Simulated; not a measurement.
Cell and atoms of amorphous Si$_{20}$B$_{10}$N$_{30}$Hf: The frame is taken from the quench, at a set temperature of 300 K (mean kinetic temperature of the stretch 446 K), run with the CHGNet potential and a short-range wall. N atoms were pushed apart under 1.9 Å during the dynamics, to hinder bonds among them. The volume is set by the preparation, not predicted. It is a model cell: composition and starting density were chosen by hand, and all elements were melted together. Formal charges leave 24 electrons over. Levels lie close to the Fermi energy in this frame, and no moments were tried. The stretch lasted under a few ps.

```
CELL_PARAMETERS angstrom
      9.20574     0.00000     0.00000
      0.00000     9.20574     0.00000
      0.00000     0.00000     9.20574
ATOMIC_POSITIONS crystal
  Si 0.80131 0.48769 0.05985
  Si 0.06720 0.01524 0.78677
  Si 0.28711 0.47541 0.37899
  Si 0.75564 0.46501 0.71494
  Si 0.61735 0.01759 0.39874
  Si 0.52460 0.52306 0.14713
  Si 0.47226 0.27578 0.36242
  Si 0.97489 0.19493 0.01987
  Si 0.38765 0.66757 0.99832
  Si 0.27400 0.94236 0.64109
  Si 0.63277 0.76947 0.18471
  Si 0.93087 0.52368 0.43932
  Si 0.78621 0.07066 0.11936
  Si 0.05951 0.31380 0.31284
  Si 0.16229 0.96095 0.20168
  Si 0.60856 0.65359 0.86784
  Si 0.59663 0.19271 0.64493
  Si 0.02816 0.08145 0.41173
  Si 0.04302 0.72130 0.96083
  Si 0.39076 0.61005 0.64543
  B  0.80922 0.16994 0.83034
  B  0.22035 0.24068 0.06165
  B  0.33014 0.33346 0.63365
  B  0.40727 0.02910 0.16987
  B  0.30621 0.19283 0.82148
  B  0.80154 0.90301 0.86421
  B  0.42171 0.76542 0.38091
  B  0.24212 0.47211 0.84935
  B  0.91042 0.77617 0.13038
  B  0.76609 0.24386 0.40496
  N  0.74812 0.05226 0.91870
  N  0.38402 0.80350 0.66026
  N  0.58831 0.02472 0.57418
  N  0.97140 0.86776 0.84230
  N  0.56373 0.57290 0.70125
  N  0.08916 0.99895 0.57822
  N  0.77763 0.87007 0.14541
  N  0.31780 0.31967 0.47763
  N  0.62959 0.29650 0.46293
  N  0.80105 0.08977 0.38023
  N  0.25016 0.31328 0.91180
  N  0.74239 0.27360 0.72480
  N  0.49926 0.09836 0.27739
  N  0.73609 0.50214 0.89371
  N  0.24946 0.05070 0.79740
  N  0.87756 0.33964 0.36680
  N  0.28136 0.10330 0.12336
  N  0.39545 0.61836 0.44155
  N  0.56891 0.83288 0.35828
  N  0.42871 0.24295 0.71969
  N  0.27696 0.47465 0.69553
  N  0.09048 0.28134 0.13789
  N  0.19722 0.61308 0.92067
  N  0.69429 0.79957 0.81632
  N  0.91750 0.63565 0.06175
  N  0.10327 0.49432 0.35765
  N  0.97518 0.17089 0.83751
  N  0.06340 0.83080 0.11764
  N  0.85155 0.55924 0.60031
  N  0.39691 0.39926 0.23636
  Hf 0.62266 0.78453 0.60422
```

All values below come from PBE, scalar-relativistic without spin-orbit coupling (plane waves to 420 eV, PAW). Sampling: the zone centre alone; Fermi-Dirac width 0.02 eV; no spin polarisation. One k-point is coarse where levels lie close to the Fermi energy, as here: forces can move by some tenths of an eV/Å on a denser mesh.

Problem. What static pressure (without the ions' kinetic part) does the frame have on this sampling and cutoff?

Solution. -3.9 kbar

Problem. Give the DFT forces beside those of the CHGNet potential, and the mean absolute difference of the components.

Solution. 
```csv
atom,Fx,Fy,Fz,Fx CHGNet,Fy CHGNet,Fz CHGNet
Si1,-0.31,-2.09,1.28,-0.21,0.23,0.61
Si2,-2.16,1.50,-1.95,-0.58,0.49,-1.28
Si3,0.86,1.35,-0.98,0.22,0.37,-0.69
Si4,-2.01,-0.95,1.08,-1.46,-0.71,0.62
Si5,1.00,-0.14,-2.15,0.86,-0.29,-1.07
Si6,-0.02,-0.43,-0.33,-0.08,-0.46,0.44
Si7,-0.78,-0.82,-0.98,-0.34,-0.20,-0.63
Si8,-2.14,1.16,2.51,-0.70,-0.34,0.90
Si9,-0.83,1.43,0.76,-0.09,0.22,0.16
Si10,-0.49,2.06,-2.24,-0.93,1.26,-0.52
Si11,-2.78,-0.80,-0.37,-1.27,-0.77,0.25
Si12,-1.94,-0.68,-1.00,-0.07,-1.04,-0.72
Si13,-0.55,-0.84,-0.86,0.04,-0.61,-0.36
Si14,-2.16,-0.78,1.39,-0.84,-0.02,0.61
Si15,0.67,0.42,1.62,-0.28,0.18,0.57
Si16,-0.69,-2.76,2.73,-0.44,-1.37,0.65
Si17,-1.50,1.44,-1.17,-0.87,1.01,-0.84
Si18,0.16,-2.06,-0.04,-0.22,-0.94,0.23
Si19,3.20,0.03,-1.67,1.35,0.48,-0.74
Si20,-0.64,1.22,-1.90,0.18,1.15,-1.04
B21,0.58,0.36,-0.39,0.79,0.54,-0.57
B22,1.51,0.74,-0.33,0.51,0.44,-0.74
B23,1.56,0.80,-0.79,0.56,0.40,-0.43
B24,-0.50,-0.01,1.29,0.13,1.16,0.61
B25,2.12,1.35,-0.83,1.01,0.95,-0.31
B26,0.45,0.83,0.03,0.61,0.01,0.07
B27,-0.32,-0.73,0.08,0.69,-0.93,0.19
B28,-1.39,-0.78,1.13,-0.61,-0.47,0.76
B29,-0.28,1.54,1.72,0.08,0.83,0.28
B30,1.04,0.33,-0.28,0.18,-0.43,-0.22
N31,-0.28,-0.75,-1.51,-0.38,-0.41,-0.34
N32,1.30,-2.53,0.16,0.53,-1.79,-0.03
N33,-0.06,-2.28,2.43,0.10,-0.97,1.46
N34,-1.27,-1.30,0.90,-1.02,-0.69,0.44
N35,0.71,0.06,-1.47,0.20,-0.10,-0.66
N36,0.90,-0.44,1.33,0.65,-0.35,0.68
N37,2.86,0.11,0.51,1.73,0.36,-0.20
N38,1.24,-0.77,0.80,0.71,-0.34,0.19
N39,-2.07,-0.76,0.86,-1.15,-0.16,0.38
N40,0.68,-0.73,-0.31,-0.06,-0.51,-0.53
N41,-0.11,-0.87,1.69,-0.05,-0.48,1.06
N42,0.49,-1.72,1.12,0.19,-0.89,0.70
N43,0.09,1.68,0.61,-0.30,0.52,0.26
N44,-0.94,1.51,-2.10,-0.26,0.47,-0.40
N45,0.31,-1.14,0.54,0.00,-0.44,0.37
N46,1.40,3.19,0.31,1.01,1.91,0.34
N47,-0.73,0.34,-1.86,0.03,-0.38,-0.81
N48,-0.58,1.01,0.84,-0.33,1.19,0.55
N49,-0.21,-1.02,1.12,-0.64,-0.99,0.60
N50,-1.03,-0.40,-0.10,-0.10,-0.47,0.15
N51,-0.73,-0.83,0.39,-0.34,-0.22,0.43
N52,0.74,0.75,-1.76,-0.07,0.75,-0.91
N53,0.96,-0.88,-0.22,0.30,-0.60,-0.16
N54,1.92,2.62,-1.01,1.03,1.65,-0.09
N55,-1.31,-0.41,0.59,-0.50,-0.22,0.41
N56,0.63,-0.29,0.60,-0.10,0.15,0.64
N57,0.40,0.62,-1.11,-0.09,0.38,-0.29
N58,-0.09,-0.07,-0.32,-0.32,0.09,0.19
N59,1.02,0.93,-1.10,0.73,0.54,-0.67
N60,1.27,0.58,0.34,0.56,0.46,-0.47
Hf61,0.81,1.10,0.39,-0.25,0.46,-0.07
```
(forces in eV/Å)
Mean absolute difference 0.610 eV/Å against an r.m.s. DFT component of 1.24 eV/Å.
